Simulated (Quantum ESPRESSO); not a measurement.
# One base run on SrAs2Pt2 (P2_1/c, 20 atoms in the cell) and variants with one to three settings moved

```xyz
20
Lattice="10.1144 0.0000 0.0000 0.0000 4.5347 0.0000 -0.1249 0.0000 9.0155" Properties=species:S:1:pos:R:3 pbc="T T T"
Sr     2.4355     1.0865     5.6462
Sr     7.5540     3.4482     3.3693
Sr     7.4915     3.3538     7.8770
Sr     2.4980     1.1809     1.1385
As    -0.0720     3.3813     5.6220
As    10.0615     1.1534     3.3935
As     9.9990     1.1139     7.9013
As    -0.0096     3.4207     1.1142
As     3.7083     3.6033     3.4827
As     6.2811     0.9314     5.5328
As     6.3436     1.3359     1.0251
As     3.6459     3.1988     7.9904
Pt     5.0342     1.4635     3.2337
Pt     4.9552     3.0712     5.7818
Pt     5.0177     3.7308     1.2741
Pt     4.9718     0.8039     7.7414
Pt     8.8810     1.1490     1.1336
Pt     1.1085     3.3856     7.8819
Pt     1.1709     3.4164     3.3741
Pt     8.8185     1.1183     5.6414
```

Base run A: PBEsol, SSSP 1.1.2 efficiency (PBE) pseudopotentials run with Quantum ESPRESSO, self-consistent single point.

Its settings: ecutwfc = 40 Ry; ecutrho = 320 Ry; occupations = smearing; smearing = cold; degauss = 0.0073499 Ry; input_dft = pbesol; potentials = {Sr: Sr_pbe_v1.uspp.F.UPF, As: As.pbe-n-rrkjus_psl.0.2.UPF, Pt: pt_pbe_v1.4.uspp.F.UPF}; K_POINTS = automatic 2 4 2 0 0 0; conv_thr = 1e-11 Ry; mixing_beta = 0.4.

The starting cell comes from a database of computed structures (which also holds hypothetical and non-ambient phases and stackings), without a prior relaxation at this level. Its lattice was rescaled by a random factor within 2.5 % of one. Spin polarisation is off. In the base run, with a pressure of about -6 GPa the cell is away from its equilibrium volume at this level. Without a gap this mesh is coarse (it stands for a supercell whose shortest vector is 18 Å).

ΔF is the free energy per atom less that of run A. A dash stands where there is no value to compare (another energy zero or no entropy term, no result, no spin, no clean gap, or a mesh too coarse for one). Absolute energies have different zeros for different potentials, functionals, Hubbard and dispersion terms and are not compared across them.

Run A gave: pressure (GPa) -5.54; largest force (eV/Å) 0.199; k-points 12.

Runs:
- B: degauss: 0.0073499 Ry → 0.002205 Ry
- C: nosym: default → true
- D: K_POINTS: automatic 2 4 2 0 0 0 → automatic 2 5 3 1 1 1
- E: ecutwfc: 40 Ry → 24 Ry; ecutrho: 320 Ry → 192 Ry
- F: vdw_corr: default → grimme-d3; dftd3_version: default → 3; dftd3_threebody: default → false [PBEsol-D3(0)]
- G: ecutrho: 320 Ry → 80 Ry
- H: conv_thr: 1e-11 Ry → 0.0001 Ry

Question: What does run G change against A?

Answer: The free energy falls by 42.3 meV/atom, the pressure goes from -5.54 to -2.42 GPa and the largest force hardly changes (0.199 to 0.204 eV/Å).

Question: What does run D change against A?

Answer: The free energy goes up by 13.4 meV/atom, the pressure goes from -5.54 to -5.29 GPa and the largest force goes from 0.199 to 0.163 eV/Å.

Question: What does run E change against A?

Answer: The free energy goes up by 439 meV/atom, the pressure goes from -5.54 to -30.74 GPa and the largest force goes from 0.199 to 0.215 eV/Å.

```csv
run,ΔF (meV/atom),pressure (GPa),largest force (eV/Å),k-points
A,0.00,-5.54,0.199,12
B,0.04,-5.52,0.176,12
C,0.00,-5.54,0.199,12
D,13.4,-5.29,0.163,9
E,439.2,-30.74,0.215,12
F,–,-7.95,0.196,12
G,-42.3,-2.42,0.204,12
H,0.01,-5.74,0.203,12
```
